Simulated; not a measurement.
## A computed series for GaN: response to strain

Consider GaN in the wurtzite structure (space group P6_3mc, No. 186).

```yaml
crystal:
  lattice:
    - [3.21861, 0.00000, 0.00000]
    - [-1.60931, 2.78740, 0.00000]
    - [0.00000, 0.00000, 5.24355]
  atoms:
    - { symbol: Ga, position: [0.66667, 0.33333, 0.00096] }
    - { symbol: Ga, position: [0.33333, 0.66667, 0.50096] }
    - { symbol: N, position: [0.66667, 0.33333, 0.62424] }
    - { symbol: N, position: [0.33333, 0.66667, 0.12424] }
```

Cartesian axes are those of the cell as printed.

Strains are applied to the cell and any free atomic positions relax; under biaxial strain the out-of-plane vector relaxes too; under stress the whole cell relaxes.

The values are results of PBE, scalar-relativistic without spin-orbit coupling, earlier PAW set, not measurements.

Notes on the quantities. energy relative to the base: free energy F; pressure: mean of the normal stresses, compression positive.

```json
[
 {"variant": "base", "energy relative to the base": "0 meV/atom", "pressure": "0.00 GPa", "band gap": "1.71 eV", "volume per atom": "11.76 Å³"},
 {"variant": "biaxial strain +0.82 %, plane normal [001], relaxed out of plane", "energy relative to the base": "–", "pressure": "[?]", "band gap": "[?]", "volume per atom": "[?]"},
 {"variant": "isotropic strain +0.86 %", "energy relative to the base": "+4.1 meV/atom", "pressure": "-4.17 GPa", "band gap": "1.54 eV", "volume per atom": "12.07 Å³"},
 {"variant": "isotropic strain +3.74 %", "energy relative to the base": "+70 meV/atom", "pressure": "-14.80 GPa", "band gap": "0.99 eV", "volume per atom": "13.13 Å³"},
 {"variant": "isotropic strain +4.11 %", "energy relative to the base": "+83 meV/atom", "pressure": "-15.84 GPa", "band gap": "0.92 eV", "volume per atom": "13.27 Å³"},
 {"variant": "uniaxial stress, 1 GPa compression along x", "energy relative to the base": "+0.1 meV/atom", "pressure": "–", "band gap": "1.70 eV", "volume per atom": "11.74 Å³"}
]
```

Question: Complete the table.

Answer: 
- biaxial strain +0.82 %, plane normal [001], relaxed out of plane, pressure: -2.11 GPa
- biaxial strain +0.82 %, plane normal [001], relaxed out of plane, band gap: 1.63 eV
- biaxial strain +0.82 %, plane normal [001], relaxed out of plane, volume per atom: 11.91 Å³

Beyond what the load breaks, stability against distortions was not tested.
